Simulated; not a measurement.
# (GaP)3/(GaAs)13 zinc blende (001) superlattice on GaAs

A (001) superlattice of 3 double layers of GaP and 13 of GaAs (both in the zinc blende type), in-plane lattice that of GaAs; the cell holds Ga16P3As13.

The numbers are results of PBE (plane waves to 420 eV, PAW), not measurements. Spin–orbit coupling is left out; PBE gaps are too small against experiment. Its k-point mesh 8×8×1, Fermi–Dirac width 0.01 eV.

* **period**: 45.26 Å
* **in-plane lattice vector**: 4.064 Å
* **strain of bulk GaP held on this lattice, in plane and along the normal**: +4.38 %, then -3.78 %
* **PBE gap of the superlattice over the mesh and listed points off it**: 0.29 eV

```
CELL_PARAMETERS angstrom
      4.06417     0.00000     0.00000
      0.00000     4.06417     0.00000
      0.00000     0.00000    45.26222
ATOMIC_POSITIONS crystal
  Ga 0.00000 0.00000 0.00035
  P  0.50000 0.00000 0.02968
  Ga 0.50000 0.50000 0.05901
  P  0.00000 0.50000 0.08827
  Ga 0.00000 0.00000 0.11753
  P  0.50000 0.00000 0.14686
  Ga 0.50000 0.50000 0.17620
  As 0.00000 0.50000 0.20786
  Ga 0.00000 0.00000 0.23950
  As 0.50000 0.00000 0.27122
  Ga 0.50000 0.50000 0.30294
  As 0.00000 0.50000 0.33465
  Ga 0.00000 0.00000 0.36637
  As 0.50000 0.00000 0.39807
  Ga 0.50000 0.50000 0.42978
  As 0.00000 0.50000 0.46148
  Ga 0.00000 0.00000 0.49318
  As 0.50000 0.00000 0.52488
  Ga 0.50000 0.50000 0.55658
  As 0.00000 0.50000 0.58827
  Ga 0.00000 0.00000 0.61997
  As 0.50000 0.00000 0.65167
  Ga 0.50000 0.50000 0.68336
  As 0.00000 0.50000 0.71506
  Ga 0.00000 0.00000 0.74677
  As 0.50000 0.00000 0.77847
  Ga 0.50000 0.50000 0.81018
  As 0.00000 0.50000 0.84189
  Ga 0.00000 0.00000 0.87360
  As 0.50000 0.00000 0.90532
  Ga 0.50000 0.50000 0.93704
  As 0.00000 0.50000 0.96869
```
